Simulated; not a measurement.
Take LiCl in the rock salt structure (space group Fm-3m, No. 225; a = 5.1123 Å) as the base. Axes: x, y, z lie along the cube axes.

The values are results of Kohn–Sham DFT with the r2SCAN functional, run with PAW and 500 eV plane waves, without spin-orbit coupling, not measurements.

It is then changed as follows: the cell is compressed by 0.80 % along x with no lateral relaxation, atoms relaxed at fixed cell.

Question: Predict the stress tensor and what it implies for the stiffness.

Answer: Stress of the strained cell less that of the base (GPa, compression positive):
```
   0.51    0.00    0.00
   0.00    0.18    0.00
   0.00    0.00    0.18
```

Then −Δσ_ii/ε with ε = -0.0080 gives relaxed-ion elastic constants: C11 ≈ 64 GPa.

No phonon test of stability was made.
